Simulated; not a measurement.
Checking a run of the unnamed code on BaTiO3 (Pm-3m, 5 atoms in the cell). The aim is a self-consistent single point with DFT, PBE, plane waves, PAW files.

Cell that was meant: a = 4.1007 Å, b = 4.1007 Å, c = 4.1007 Å, α = 90.00°, β = 90.00°, γ = 90.00°.

Part of the input:

```yaml
crystal:
  lattice:
    - [2.169975, 0.000000, 0.000000]
    - [0.000000, 2.169975, 0.000000]
    - [0.000000, 0.000000, 2.169975]
  atoms:
    - { symbol: Ba, position: [0.500000, 0.500000, 0.500000] }
    - { symbol: Ti, position: [0.000000, 0.000000, 0.000000] }
```

Output, abridged:

```
WARN basis.ecutwfc = 420 eV, the default
Pseudopotentials: kind: paw
Pseudopotential: Ba, paw, valence charge 10
   [... lines left out ...]
Symmetry: 48 space group operations
Space group: Pm-3m (ITA 221), of the structure as read, at distance tolerance 2.2e-5 Å
k-points: 20 of 216
Initial density: superposition of atomic densities (chi_scale 0.1, normalization cell, long waves kept (reshape's long-wave potential 0.00 eV rms))
Initial wavefunctions: pseudopotential atomic-orbital guess
Eigensolver: davidson
Functional: x = pbe(κ = 0.804, μ = 0.2195149727645171), c = pbe(β = 0.06672455060314922)
SCF iter   1: F=—  HF=-9780.409706 eV  |F-HF|=—  |Δ(HF+E_count)|=         —  Δρ=9.40e-1  dr2=3.93e1  ethr=3.10e-3  ⟨swp⟩=26.2  Hψ=5837  notcnv=0
all-band conjugate gradients solve this SCF's bands
preconditioner: auto → none
SCF iter   2: F=—  HF=-9779.742477 eV  |F-HF|=—  |Δ(HF+E_count)|=   6.67e-1  Δρ=3.07e-1  dr2=6.52e0  ethr=3.10e-3  ⟨swp⟩=7.7  Hψ=2258  notcnv=0  defer=21
   [... lines left out ...]
SCF iter   8: F=—  HF=-9785.904698 eV  |F-HF|=—  |Δ(HF+E_count)|=   2.25e-5  Δρ=1.34e-4  dr2=7.98e-7  ethr=2.56e-7  ⟨swp⟩=3.6  Hψ=1017  notcnv=0  defer=22
SCF iter   9: F=—  HF=-9785.904749 eV  |F-HF|=—  |Δ(HF+E_count)|=   5.07e-5  Δρ=6.99e-5  dr2=4.40e-7  ethr=2.50e-10  ⟨swp⟩=23.2  Hψ=5282  notcnv=0
SCF iter  10: F=-9785.904749 eV  HF=-9785.904749 eV  |F-HF|=2.24e-8  |Δ(HF+E_count)|=   1.13e-7  Δρ=1.56e-5  dr2=2.18e-8  ethr=2.50e-10  ⟨swp⟩=5.9  Hψ=2801  notcnv=0
SCF 1 converged in 10 iterations: F = -9785.904749 eV  dr2 = 2.18e-8
Free energy (F): -9785.904749 eV
Internal energy: -9785.904231 eV  (E = F + TS)
E sigma→0 (E₀):  -9785.904490 eV
Entropy (-TS):   -0.000518 eV (-0.104 meV/atom)
Fermi energy:    86.893048 eV
--- Forces (eV/Å), atoms counted from 1 ---
  atom   1  Ba     0.00000000    -0.00000000     0.00000000
   [... zero for the other atoms too ...]
--- Stress (GPa, compression-positive) ---
     9314.156150       0.000000       0.000000
        0.000000    9314.156150       0.000000
        0.000000       0.000000    9314.156150
  P = ⅓ Tr σ = 9314.1562 GPa (93141.562 kbar)
  The stress holds the Pulay correction. Without it, at fixed plane waves, as pw.x and ABINIT print it: P = 9242.3945 GPa
```

### Question
Can these results be used? Check the input.

### Answer
The run is not sound. The fault is this: lattice multiplied by the bohr radius once too often. Bohr and ångström differ by a factor of 1.89; the cell that the program reads is then far too large or far too small. To fix it, give the lengths in the unit that the key or card expects. The run converged in 10 iterations without an error; against the sound input the free energy goes up by 74.7 eV/atom, the pressure goes from -8.54 to 9314 GPa and no clean gap remains on the mesh (levels overlap or are partly filled), against 1.66 eV before.

The sound input it was made from differs as follows (other fixes are possible):
```diff
-    - [2.169975, 0.000000, 0.000000]
-    - [0.000000, 2.169975, 0.000000]
-    - [0.000000, 0.000000, 2.169975]
+    - [4.100658, 0.000000, 0.000000]
+    - [0.000000, 4.100658, 0.000000]
+    - [0.000000, 0.000000, 4.100658]
```

With that input, the run converged in 8 iterations: free energy E − TS (on the zero of these files) -10159.6230 eV; top of the valence band (on the code's own zero) 9.28 eV; gap on the k-point mesh 1.66 eV; pressure -8.54 GPa (DFT, PBE, plane waves, PAW files).

On the sound input: the starting cell comes from a database of computed structures (which also holds hypothetical and non-ambient phases and stackings), without a prior relaxation at this level. Its lattice was rescaled by a random factor within 2.5 % of one. With a pressure of about -9 GPa the cell is away from its equilibrium volume at this level. The unnamed code's pressure includes its estimate of the finite-basis (Pulay) stress.

Keys are those of the unnamed code.
